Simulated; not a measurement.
The reference is PbTe in the rock salt structure (space group Fm-3m, No. 225; a = 6.569 Å). Axes: x, y, z lie along the cube axes.

Calculations: PBE (PAW, no spin-orbit coupling), earlier PAW set.

For the base:

The valley order is L along ⟨111⟩ 0.83 eV; a point along ⟨110⟩, about 0.5 Å⁻¹ from Γ 1.37 eV; a point along ⟨100⟩, about 0.3 Å⁻¹ from Γ 1.81 eV.

The change: a pure shear with ε_xy = ε_yx = -0.0107; the atoms relax in the strained cell.

Question: What does the calculation give for the stress and valley order after the change?

Answer: The stress (xx, yy, zz, yz, xz, xy; compression positive) amounts to (0.01, 0.01, 0.00, 0.00, 0.00, 0.30) GPa; the valley order (the lowest conduction-band minima on the path, energy above the VBM, named in the base's zone) changes from L along ⟨111⟩ 0.83 eV; a point along ⟨110⟩, about 0.5 Å⁻¹ from Γ 1.37 eV; a point along ⟨100⟩, about 0.3 Å⁻¹ from Γ 1.81 eV to L along [111] 0.74 eV; L along [1-1-1] 0.83 eV; a point along [110], about 0.5 Å⁻¹ from Γ 1.25 eV; a point along [1-10], about 0.6 Å⁻¹ from Γ 1.41 eV.

With Pb and Te present, leaving out spin-orbit coupling can change the band edges. The levels and masses belong to the bands next to the band gap. Whether these cells are dynamically stable was not tested.
